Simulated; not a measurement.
Starting geometry of a relaxation of a model of amorphous Hf18O30N4, as a machine-learned potential (CHGNet) left it. It is a model cell: composition and starting density were chosen by hand, and all elements were melted together.

```yaml
crystal:
  lattice:
    - [8.77437, 0.00000, 0.00000]
    - [0.00000, 8.77437, 0.00000]
    - [0.00000, 0.00000, 8.77437]
  atoms:
    - { symbol: Hf, position: [0.24096, 0.93029, 0.35521] }
    - { symbol: Hf, position: [0.62518, 0.14148, 0.41216] }
    - { symbol: Hf, position: [0.94339, 0.57662, 0.85093] }
    - { symbol: Hf, position: [0.30067, 0.24657, 0.91087] }
    - { symbol: Hf, position: [0.18224, 0.64805, 0.10388] }
    - { symbol: Hf, position: [0.47108, 0.94315, 0.99165] }
    - { symbol: Hf, position: [0.06119, 0.98651, 0.78111] }
    - { symbol: Hf, position: [0.86628, 0.91643, 0.13708] }
    - { symbol: Hf, position: [0.61103, 0.76781, 0.36160] }
    - { symbol: Hf, position: [0.75459, 0.17727, 0.88034] }
    - { symbol: Hf, position: [0.97402, 0.29180, 0.57729] }
    - { symbol: Hf, position: [0.69233, 0.81485, 0.72303] }
    - { symbol: Hf, position: [0.30383, 0.69746, 0.65950] }
    - { symbol: Hf, position: [0.57669, 0.44909, 0.08014] }
    - { symbol: Hf, position: [0.99441, 0.25734, 0.17147] }
    - { symbol: Hf, position: [0.32958, 0.35347, 0.35089] }
    - { symbol: Hf, position: [0.98166, 0.72090, 0.50442] }
    - { symbol: Hf, position: [0.58910, 0.45936, 0.68761] }
    - { symbol: O, position: [0.44400, 0.44118, 0.87011] }
    - { symbol: O, position: [0.18758, 0.65628, 0.85788] }
    - { symbol: O, position: [0.83843, 0.22840, 0.38477] }
    - { symbol: O, position: [0.63053, 0.64174, 0.17515] }
    - { symbol: O, position: [0.84377, 0.80399, 0.34733] }
    - { symbol: O, position: [0.35006, 0.50691, 0.17381] }
    - { symbol: O, position: [0.70223, 0.93302, 0.92677] }
    - { symbol: O, position: [0.64642, 0.94197, 0.53545] }
    - { symbol: O, position: [0.40232, 0.78133, 0.45142] }
    - { symbol: O, position: [0.59731, 0.24939, 0.61300] }
    - { symbol: O, position: [0.96583, 0.74337, 0.03923] }
    - { symbol: O, position: [0.46162, 0.79907, 0.79225] }
    - { symbol: O, position: [0.22834, 0.24275, 0.12309] }
    - { symbol: O, position: [0.70228, 0.60253, 0.85768] }
    - { symbol: O, position: [0.55093, 0.32319, 0.27720] }
    - { symbol: O, position: [0.36989, 0.12189, 0.39715] }
    - { symbol: O, position: [0.04373, 0.45922, 0.04322] }
    - { symbol: O, position: [0.62812, 0.96826, 0.21954] }
    - { symbol: O, position: [0.32334, 0.84506, 0.14576] }
    - { symbol: O, position: [0.68248, 0.63236, 0.55056] }
    - { symbol: O, position: [0.02930, 0.52305, 0.61975] }
    - { symbol: O, position: [0.82484, 0.37463, 0.75329] }
    - { symbol: O, position: [0.14925, 0.21926, 0.71707] }
    - { symbol: O, position: [0.10415, 0.33187, 0.38177] }
    - { symbol: O, position: [0.88190, 0.09717, 0.68475] }
    - { symbol: O, position: [0.38137, 0.48919, 0.55528] }
    - { symbol: O, position: [0.04386, 0.01796, 0.26079] }
    - { symbol: O, position: [0.12912, 0.69902, 0.32381] }
    - { symbol: O, position: [0.77502, 0.32756, 0.06261] }
    - { symbol: O, position: [0.26825, 0.01364, 0.89058] }
    - { symbol: N, position: [0.51861, 0.16870, 0.95277] }
    - { symbol: N, position: [0.15567, 0.87131, 0.57909] }
    - { symbol: N, position: [0.94793, 0.09419, 0.99141] }
    - { symbol: N, position: [0.92103, 0.78755, 0.73225] }
```

These are PBE, scalar-relativistic without spin-orbit coupling (plane waves to 420 eV, PAW) values and carry that method's errors. Sampling: one k-point at (1/4, 1/4, 1/4); Fermi-Dirac width 0.02 eV; no spin polarisation. The cell may change its volume and shape.

Neighbours within Hf-Hf 3.34 Å, Hf-O 2.70 Å, Hf-N 2.71 Å, O-O 1.58 Å, O-N 1.64 Å, N-N 1.70 Å count as bonded. Two cations that share two anions don't count as bonded, nor two that share one unless they lie closer than Hf-Hf 3.25 Å.

Problem. What does the relaxation do?

Solution. The energy falls by 30 meV/atom in 15 steps, and the largest force component goes from 0.52 to 0.029 eV/Å. Self-consistency was reached. The volume changes by +0.0 %, to 675.9 Å³ (the energy change holds a step of up to some meV/atom where a fresh plane-wave basis is taken at the new cell). The shape does change: the cube becomes a skewed cell with lattice vectors (9.04, -0.24, -0.24), (-0.24, 8.90, 0.07) and (-0.24, 0.07, 8.41) Å. Stress components of up to 0.1 GPa stay. Mean coordination at one set of cut-offs (metal atoms count anions alone where O, N, F or Cl are present): Hf 5.94 to 6.11, O 3.07 to 3.17, N 3.75 to 3.75.

Problem. Which 12 atoms move most, and how (Å, apart from the cell's own change and a common shift)?

Solution. 
| atom | dx | dy | dz |
|---|---|---|---|
| O29 | 0.29 | 0.44 | -0.23 |
| O35 | -0.16 | 0.27 | 0.26 |
| O22 | -0.09 | 0.26 | -0.29 |
| O37 | 0.31 | -0.02 | 0.24 |
| O38 | -0.30 | -0.01 | -0.11 |
| Hf7 | -0.12 | -0.23 | 0.18 |
| O40 | 0.31 | -0.05 | 0.01 |
| Hf9 | -0.26 | 0.09 | -0.15 |
| O48 | -0.06 | -0.17 | 0.21 |
| O23 | -0.21 | -0.11 | -0.05 |
| N52 | -0.17 | -0.11 | -0.09 |
| Hf4 | 0.07 | -0.21 | -0.02 |
